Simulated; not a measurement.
A 96-atom cell of Zr vacancy + 1 H in polar orthorhombic ZrO2, charge −3, off equilibrium (a step of a relaxation). The numbers are results of PBE, PAW (plane waves to 420 eV), not measurements. 2×2×2 shifted k-points, no spin polarisation. The relaxation began from host sites, with small random moves. Other starts of this defect can end lower.

```
96
Lattice="10.648 0.000 0.000 0.000 10.196 0.000 0.000 0.000 10.256" Properties=species:S:1:pos:R:3 pbc="T T T"
Zr     2.446     1.347     3.825
Zr     2.787     3.685     1.339
Zr     5.162     3.740     3.882
O      0.738     0.276     3.316
O      1.336     2.856    -0.053
O      1.557     2.826     2.709
O      2.050     0.260     0.507
O      3.403     4.781     3.137
O      3.916     2.369     0.049
O      4.163     2.376     2.616
O      4.583     4.757     0.600
Zr     0.168     1.340     6.440
Zr     2.459     1.388     9.075
Zr     2.808     3.730     6.438
Zr     5.150     3.740     9.031
O      0.725     0.322     8.199
O      1.206     2.751     5.215
O      1.474     2.711     7.704
O      1.981     0.341     5.726
O      3.395     4.767     8.261
O      3.863     2.357     5.165
O      4.112     2.367     7.755
O      4.603     4.767     5.712
Zr     0.173     6.442     1.339
Zr     2.487     6.456     3.870
Zr     2.798     8.873     1.294
Zr     5.157     8.854     3.885
O      0.717     5.419     3.160
O      1.189     7.792     0.028
O      1.459     7.797     2.619
O      1.953     5.458     0.596
O      3.406     9.863     3.169
O      3.864     7.473     0.050
O      4.135     7.468     2.617
O      4.641     9.835     0.581
Zr     0.157     6.431     6.464
Zr     2.480     6.436     9.034
Zr     2.816     8.852     6.460
Zr     5.158     8.858     9.015
O      0.714     5.426     8.280
O      1.204     7.817     5.192
O      1.456     7.816     7.740
O      1.947     5.434     5.708
O      3.388     9.882     8.281
O      3.860     7.475     5.186
O      4.117     7.466     7.750
O      4.610     9.859     5.713
Zr     5.497     1.334     1.323
Zr     7.884     1.383     3.853
Zr     8.217     3.678     1.338
Zr    10.489     3.672     3.826
O      6.047     0.338     3.149
O      6.526     2.732     0.051
O      6.758     2.732     2.615
O      7.238     0.321     0.552
O      8.696     4.810     3.170
O      9.090     2.412    -0.018
O      9.326     2.414     2.686
O      9.904     4.814     0.579
Zr     5.484     1.358     6.449
Zr     7.831     1.375     9.048
Zr     8.174     3.738     6.471
Zr    10.535     3.655     9.100
O      6.036     0.337     8.258
O      6.536     2.719     5.175
O      6.774     2.733     7.748
O      7.255     0.345     5.703
O      8.705     4.776     8.271
O      9.171     2.368     5.236
O      9.452     2.371     7.742
O      9.939     4.759     5.678
Zr     5.491     6.447     1.326
Zr     7.835     6.464     3.900
Zr     8.169     8.838     1.366
Zr    10.513     8.881     3.882
O      6.040     5.439     3.157
O      6.532     7.824     0.058
O      6.775     7.812     2.612
O      7.260     5.416     0.584
O      8.636     9.796     3.197
O      9.187     7.512     0.054
O      9.433     7.463     2.596
O      9.913     9.816     0.572
Zr     5.489     6.451     6.456
Zr     7.825     6.434     9.032
Zr     8.161     8.866     6.450
Zr    10.502     8.863     9.007
O      6.034     5.430     8.276
O      6.515     7.821     5.186
O      6.785     7.812     7.752
O      7.258     5.427     5.721
O      8.696     9.837     8.273
O      9.188     7.455     5.211
O      9.451     7.478     7.766
O      9.928     9.839     5.758
H     -0.339     0.449     0.949
```

Question: Which atoms (counted from 1) feel the largest forces, and how much energy is released by the end of this relaxation?

Answer: 
```
atom     Fx     Fy     Fz  size (eV/Å)
----  -----  -----  -----  -----------
O83    0.51   0.94   0.61         1.24
Zr74  -0.90  -0.31  -0.26         0.99
Zr75  -0.31  -0.66   0.35         0.81
O57    0.51   0.60   0.09         0.79
```
Relaxation lowers the energy by 0.48 eV.
